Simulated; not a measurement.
Band offset of MgO/GaN (110) on MgO by the potential line-up, from a (110) superlattice of 7 layers of MgO and 7 of GaN (both in the rock salt type), in-plane lattice that of MgO; the cell holds Mg7O7Ga7N7 (GaN held in this type, which need not be the stable form). Offsets are the edge of GaN less that of MgO.

Values marked by level come from PBE (plane waves to 420 eV, PAW); HSE06 (plane waves to 420 eV, PAW). Geometries and values that name no level are of the first. Spin–orbit coupling is left out; PBE gaps are too small against experiment. Its k-point mesh 8×6×1, Fermi–Dirac width 0.01 eV. HSE06 ran on meshes of its own (7×5×7); its edges and gaps are taken over the mesh and over extra points off it, mostly where PBE has its edges.

```tsv
quantity (eV)	MgO	GaN
valence edge over the bulk's mean potential (HSE06)	3.639	5.782
conduction edge over the same (HSE06)	9.812	7.413
```

In the superlattice the mean electrostatic potential energy in GaN lies +0.304 eV against that in MgO (PBE).

Problem. Work out the offsets and the type of alignment.

Solution. Valence: 5.782 − (3.639) + (+0.304) = +2.45 eV. Conduction: 7.413 − (9.812) + (+0.304) = -2.10 eV. The junction is type I (straddling).
